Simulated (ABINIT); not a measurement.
Worked example: self-consistent single point of a sheet of Te₂Pt (3 atoms in the cell) in ABINIT.

Method of the run: PBE, spin-orbit coupling, PAW (JTH v2.0 PBE PAW) (plane waves; ABINIT).

```yaml
crystal:
  lattice:
    - [4.01356, 0.00000, 0.00000]
    - [-2.00678, 3.47585, 0.00000]
    - [0.00000, 0.00000, 17.26327]
  atoms:
    - { symbol: Pt, position: [0.00000, 0.00000, 0.50000] }
    - { symbol: Te, position: [0.33333, 0.66667, 0.59452] }
    - { symbol: Te, position: [0.66667, 0.33333, 0.40548] }
```

Reference input (self-consistent single point, DFT, PBE, plane waves, PAW (JTH v2.0 PBE PAW)): pseudos = [Pt.GGA_PBE-JTH.xml, Te.GGA_PBE-JTH.xml]; ecut = 21 Ha; pawecutdg = 42 Ha; ixc = 11; occopt = 3; tsmear = 0.1 eV; ngkpt = 8 8 1; nshiftk = 1; shiftk = 0 0 0; potentials = JTH v2.0 PBE PAW; nband = 16; kptopt = 1. This run's input differs from it in these lines:

```diff
@@ -19,6 +19,8 @@
 ixc 11
+nspinor 2
+nspden 1
 occopt 3
 tsmear 0.1 eV
-nband 16
-kptopt 1
+nband 36
+kptopt 4
 ngkpt 8 8 1
```

Output (repeated stretches shortened):

```
--- !BeginCycle
solver: {iscf: 17, nstep: 50, nline: 4, wfoptalg: 10, }
tolerances: {tolvrs: 1.00E-08, }
...

     iter   Etot(hartree)      deltaE(h)  residm     nres2
 ETOT  1  -43.642701979888    -4.364E+01 2.315E-02 1.523E+01
 ETOT  2  -43.826013319536    -1.833E-01 3.652E-03 2.568E+01
 ETOT  3  -43.687632869120     1.384E-01 4.729E-03 2.455E+00
 ETOT  4  -43.706350148310    -1.872E-02 5.078E-04 5.019E-01
 ETOT  5  -43.706556031621    -2.059E-04 1.803E-03 2.600E-01
   [... 18 lines left out ...]
 ETOT 24  -43.706681885561    -2.289E-07 6.930E-06 1.516E-06
 ETOT 25  -43.706681958446    -7.289E-08 1.240E-06 7.284E-08
 ETOT 26  -43.706682102157    -1.437E-07 8.982E-07 1.732E-08
 ETOT 27  -43.706682172991    -7.083E-08 3.654E-06 3.437E-09
 At SCF step   27       nres2   =  3.44E-09 < tolvrs=  1.00E-08 =>converged.

 Cartesian components of stress tensor (hartree/bohr^3)
  sigma(1 1)=  7.76338115E-05  sigma(3 2)=  0.00000000E+00
  sigma(2 2)=  7.76338114E-05  sigma(3 1)=  0.00000000E+00
  sigma(3 3)=  1.22368364E-04  sigma(2 1)=  2.10930950E-13

 ----iterations are completed or convergence reached----

 reduced coordinates (array xred) for    3 atoms
       0.000000000000      0.000000000000      0.500000000000
       0.333333333333      0.666666666667      0.594515000000
       0.666666666667      0.333333333333      0.405485000000
 cartesian forces (eV/Angstrom) at end:
    1      0.00000000000000     0.00000000000000    -0.00000000000000
    2      0.00000000000000    -0.00000000000000    -1.65908346523482
   [... lines left out ...]
 Fermi (or HOMO) energy (hartree) =  -0.15798   Average Vxc (hartree)=  -0.15262
   [... lines left out ...]
'-kT*entropy'       : -1.61488481441669E-03
total_energy        : -4.37066395200493E+01
total_energy_eV     : -1.18931814521071E+03
...

-Cartesian components of stress tensor (GPa)         [Pressure= -2.7228E+00 GPa]
- sigma(1 1)=  2.28406521E+00  sigma(3 2)=  0.00000000E+00
- sigma(2 2)=  2.28406520E+00  sigma(3 1)=  0.00000000E+00
- sigma(3 3)=  3.60020097E+00  sigma(2 1)=  6.20580177E-09

 Calculation completed.
```

The run converged in 27 iterations. 

The starting cell was generated: these elements placed on a structure prototype, without a prior relaxation; it need not be a known phase or ordering of this composition. Forces in this geometry exceed 1 eV/Å.

These are the values that this program gave, and no reference: the one-centre exchange-correlation terms come from a truncated expansion.

Cost on one core of a shared machine: roughly 20 min.
